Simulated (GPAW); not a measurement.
Converging the plane-wave cutoff: TiAl (P4mm, 2 atoms in the cell)

```
CELL_PARAMETERS angstrom
      2.84415     0.00000     0.00000
      0.00000     2.84415     0.00000
      0.00000     0.00000     4.09035
ATOMIC_POSITIONS crystal
  Ti 0.00000 0.00000 0.01222
  Al 0.50000 0.50000 0.50000
```

Level of theory: PBE, GPAW PAW datasets PBE (gpaw-data 1.0.1) (plane waves; GPAW).

Base settings: mode = pw; ecut = 850 eV; xc = PBE; kpts = 4 4 3; mesh shift (steps) = 0 0 0; occupations.name = methfessel-paxton; occupations.width = 0.1 eV; occupations.order = 0; nbands = -6; symmetry.symmorphic = false.

The second cell is the first with its lattice scaled by 0.98.

The mesh stays at the base's, so the ladder's end is converged at best in this setting alone.

Only quantities that move along the ladder and can be compared are tabulated.

The count of work is k-points × plane waves × bands × iterations; it is no time. 

The starting cell has typed, rounded lattice constants, without a prior relaxation at this level. Its lattice was rescaled by up to half a per cent. One atom was moved a little off its site on purpose. Spin polarisation is off. Without a gap this mesh is coarse (it stands for a supercell whose shortest vector is 11 Å).

```csv
ecut,free energy less the last step's (meV/atom),energy of the compressed cell less the first (meV/atom),pressure (GPa),count of work / last
300 eV,159.94,12.74,-4.27,0.065
340 eV,103.51,12.47,-4.31,0.065
380 eV,61.99,12.55,-3.28,0.086
425 eV,41.61,11.78,-2.21,0.10
470 eV,34.65,12.13,-1.83,0.11
510 eV,31.22,12.02,-1.79,0.13
595 eV,22.06,11.96,-2.04,0.19
680 eV,11.79,11.95,-2.00,0.19
765 eV,4.99,12.08,-1.79,0.23
850 eV,1.89,11.94,-1.63,0.27
935 eV,0.70,11.95,-1.56,0.31
1020 eV,0.25,11.95,-1.52,0.36
1150 eV,0.06,11.95,-1.51,0.42
1275 eV,0.02,11.95,-1.50,0.50
1490 eV,0.01,11.96,-1.51,0.63
1700 eV,0.00,11.95,-1.51,0.76
2040 eV,0.00,11.95,-1.51,1.0
```

Coarsest ecut that holds the pressure within 0.2 GPa of the last step, with all finer ones: 850 eV, at 0.27 of the last step's count of work; the step before is off by 0.28 GPa.

Coarsest ecut that holds the energy of the compressed cell less the first within 0.2 meV/atom of the last step, with all finer ones: 425 eV, at 0.10 of the last step's count of work; the step before is off by 0.60 meV/atom.

Coarsest ecut that holds the free energy within 1 meV/atom of the last step, with all finer ones: 935 eV, at 0.31 of the last step's count of work; the step before is off by 1.9 meV/atom.

The energy difference between the two cells stays within 1 meV/atom of the last step's from 300 eV on, the total only from 935 eV on: much of the error is common to both cells and cancels.

At the lowest cutoff the pressure lies 2.8 GPa under the last step's, the usual sign of Pulay stress in an incomplete plane-wave basis.
